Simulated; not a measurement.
The reference is ZnS in the zinc blende structure (space group F-43m, No. 216; a = 5.443 Å). Axes: x, y, z lie along the cube axes.

Structures relaxed with PBE, PAW, 420 eV (no spin-orbit coupling).

Base:

Simulated powder pattern, Cu Kα1, λ = 1.54056 Å (kinematic, ideal powder, no thermal factors, no anomalous dispersion; the 14 strongest lines at most, above 2 %, up to 2θ = 90°):

| 2θ (°) | I/Imax (%) | hkl |
|---|---|---|
| 28.37 | 100 | (111) |
| 32.88 | 12 | (200) |
| 47.19 | 61 | (220) |
| 55.98 | 41 | (311) |
| 58.71 | 3.1 | (222) |
| 68.95 | 9.2 | (400) |
| 76.17 | 16 | (331) |
| 78.52 | 3.5 | (420) |
| 87.77 | 19 | (422) |

One thing is altered: biaxial strain −1.67 %, plane normal [111], relaxed out of plane (Cartesian); in-plane vectors clamped, the third vector and the atoms free.

Question: How do the reflections move or split?

Answer: 
Simulated powder pattern, Cu Kα1, λ = 1.54056 Å (kinematic, ideal powder, no thermal factors, no anomalous dispersion; the 14 strongest lines at most, above 2 %, up to 2θ = 90°):

| 2θ (°) | I/Imax (%) | hkl |
|---|---|---|
| 28.08 | 33 | (1 -1 1) |
| 28.78 | 100 | (111) |
| 33.15 | 16 | (200) |
| 47.14 | 42 | (202) |
| 48.04 | 39 | (220) |
| 55.77 | 15 | (3 -1 1) |
| 56.57 | 26 | (311) |
| 56.97 | 13 | (131) |
| 69.58 | 12 | (400) |
| 76.63 | 5.6 | (313) |
| 77.66 | 10 | (331) |
| 87.00 | 6.6 | (4 -2 2) |
| 89.00 | 13 | (422) |
| 89.66 | 6.2 | (242) |

The indices refer to the base's conventional cell; one index is shown for lines that coincide. The space group is now R3m (No. 160).

Whether these cells are dynamically stable was not tested.
